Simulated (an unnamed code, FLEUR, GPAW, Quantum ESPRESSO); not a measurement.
## Code comparison for YbSi2Pt2 (I4/mmm, 5 atoms in the cell)

Self-consistent single point, at a second geometry (lattice scaled by 0.98). First geometry:

```xyz
5
Lattice="-2.1157 2.1157 4.9041 2.1157 -2.1157 4.9041 2.1157 2.1157 -4.9041" Properties=species:S:1:pos:R:3 pbc="T T T"
Yb     0.0000     0.0000     0.0000
Si     0.0000     0.0000     6.0986
Si     0.0000     0.0000     3.7097
Pt     0.0000     2.1157     2.4521
Pt     2.1157     0.0000     2.4521
```

Shared settings, as the unnamed code writes them: kpoints.mp_grid.grid = 8 8 8; scf.occupations.method = fermi_dirac; scf.occupations.width = 0.0073 Ry. Potentials and cutoffs stand in the table.

```json
[
 {"code": "Quantum ESPRESSO", "model": "LDA (PZ), SSSP 1.1.2 efficiency (PBE) pseudopotentials", "ΔF from the first geometry (meV/atom)": "-25.1", "pressure (GPa)": "0.69", "largest force (eV/Å)": "0.393", "cutoff": "50 Ry"},
 {"code": "FLEUR", "model": "LDA (Perdew-Zunger), all-electron FLAPW (FLEUR), scalar-relativistic valence", "ΔF from the first geometry (meV/atom)": "-27.9", "pressure (GPa)": "–", "largest force (eV/Å)": "0.324", "cutoff": "Kmax 3.8 1/bohr"},
 {"code": "GPAW", "model": "LDA (Perdew-Wang 92), GPAW PAW datasets LDA (gpaw-data 1.0.1)", "ΔF from the first geometry (meV/atom)": "-24.3", "pressure (GPa)": "0.87", "largest force (eV/Å)": "0.354", "cutoff": "800 eV"},
 {"code": "unnamed code", "model": "LDA (PW92), PAW files made with PBE", "ΔF from the first geometry (meV/atom)": "-29.2", "pressure (GPa)": "0.05", "largest force (eV/Å)": "0.341", "cutoff": "default"}
]
```

A dash marks a value that a program does not give, or that is left out as unsure.

On the unnamed code's run: spin-orbit coupling is off. Spin polarisation is off.

The spread over the programs that give each value: ΔF from the first geometry within 4.9 meV/atom; pressure within 0.82 GPa; largest force within 0.069 eV/Å.

FLEUR treats all electrons, but the usual bases taken here (sphere radii, linearisation, local orbitals, empty states) were not tested for convergence, so the values are no reference for the others. The unnamed code's pressure is given at a fixed set of plane waves, as the other plane-wave codes print theirs; with its correction for the finite basis it is 0.10 GPa. The same LDA comes in different parametrisations, which differ slightly.

The starting cell comes from a database of computed structures (which also holds hypothetical and non-ambient phases and stackings), without a prior relaxation at this level. For this run, on top of that: lattice scaled by 0.98.

Left out of this page: Elk (not drawn, or without a comparable value).

Keys are those of the unnamed code.
